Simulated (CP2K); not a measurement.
CP2K run on MgS (F-43m, 2 atoms in the cell): self-consistent single point.

Computed with LDA (Pade form), GPW, DZVP-MOLOPT-SR-GTH basis, GTH-PADE potentials (GTH_POTENTIALS) (CP2K).

```
CELL_PARAMETERS angstrom
      4.00664     0.00000     0.00000
      2.00332     3.46985     0.00000
      2.00332     1.15662     3.27141
ATOMIC_POSITIONS crystal
  Mg 0.00000 0.00000 0.00000
  S  0.75000 0.75000 0.75000
```

Reference input (self-consistent single point, DFT PBEsol, GPW, DZVP-MOLOPT-SR-GTH basis, GTH-PBE potentials (GTH_POTENTIALS)): CUTOFF = 1000 Ry; REL_CUTOFF = 50 Ry; KPOINTS/SCHEME = MONKHORST-PACK 10 10 10; GAMMA_CENTERED = T; XC_FUNCTIONAL = PBE:PBESOL; Mg/BASIS_SET = DZVP-MOLOPT-SR-GTH; Mg/POTENTIAL = GTH-PBE-q10; S/BASIS_SET = DZVP-MOLOPT-SR-GTH; S/POTENTIAL = GTH-PBE-q6; METHOD = GPW; EPS_DEFAULT = 1e-10; NGRIDS = 5. This run's input differs from it in these lines:

```diff
@@ -40,6 +40,3 @@
     &XC
-      &XC_FUNCTIONAL
-        &PBE
-          PARAMETRIZATION PBESOL
-        &END PBE
+      &XC_FUNCTIONAL PADE
       &END XC_FUNCTIONAL
@@ -74,3 +71,3 @@
       BASIS_SET DZVP-MOLOPT-SR-GTH
-      POTENTIAL GTH-PBE-q10
+      POTENTIAL GTH-PADE-q10
     &END KIND
@@ -78,3 +75,3 @@
       BASIS_SET DZVP-MOLOPT-SR-GTH
-      POTENTIAL GTH-PBE-q6
+      POTENTIAL GTH-PADE-q6
     &END KIND
```

Output (repeated stretches shortened):

```
 SCF WAVEFUNCTION OPTIMIZATION

  Step     Update method      Time    Convergence         Total energy    Change
     1 NoMix/Diag. 0.30E+00      -     1.80002872       -73.5683725611 -7.36E+01
     2 Broy./Diag. 0.30E+00      -     0.02815200       -73.2434424911  3.25E-01
     3 Broy./Diag. 0.30E+00      -     0.10430958       -73.3340603476 -9.06E-02
     4 Broy./Diag. 0.30E+00      -     0.00488644       -73.5293538904 -1.95E-01
     5 Broy./Diag. 0.30E+00      -     0.00378448       -73.5286778960  6.76E-04
     6 Broy./Diag. 0.30E+00      -     0.00155797       -73.4862884117  4.24E-02
   [... 6 lines left out ...]
    13 Broy./Diag. 0.30E+00      -     0.00000109       -73.4812518540  8.63E-06
    14 Broy./Diag. 0.30E+00      -     0.00000105       -73.4812349004  1.70E-05
    15 Broy./Diag. 0.30E+00      -     0.00000056       -73.4812317762  3.12E-06
    16 Broy./Diag. 0.30E+00      -     0.00000008       -73.4812290139  2.76E-06
  *** SCF run converged in    16 steps ***

  Overlap energy of the core charge distribution:               0.00000000000000
  Self energy of the core charge distribution:               -157.90574789887935
  Core Hamiltonian energy:                                     46.01652395853817
  Hartree energy:                                              49.03838757235841
  Exchange-correlation energy:                                -10.63039264595779

  Total energy:                                               -73.48122901394058

                     Mulliken Population Analysis

 #  Atom  Element  Kind  Atomic population                           Net charge
       1     Mg       1          9.259443                              0.740557
       2     S        2          6.740557                             -0.740557
   [... lines left out ...]

 STRESS| Analytical stress tensor [bar]
 STRESS|                        x                   y                   z
 STRESS|      x       -7.66689475208E+03   1.87911943692E-01   1.32803870332E-01
 STRESS|      y        1.87911943692E-01  -7.66701192783E+03  -3.18330232974E-02
 STRESS|      z        1.32803870332E-01  -3.18330232974E-02  -7.66660817277E+03
 STRESS| 1/3 Trace                                            -7.66683828423E+03
```

The run converged in 16 iterations. Against the reference run the pressure goes from 1.20 to -0.77 GPa and the gap on the mesh goes from 3.099 to 2.998 eV. Symmetry makes the forces zero in this structure, so the reference run's largest force of 0.006 eV/Å is numerical noise (here it is 0.000 eV/Å).

The starting cell comes from a database of computed structures (which also holds hypothetical and non-ambient phases and stackings), without a prior relaxation at this level. Values carry the incompleteness of an atom-centred basis.

Cost on one core of a shared machine: roughly 70 s.
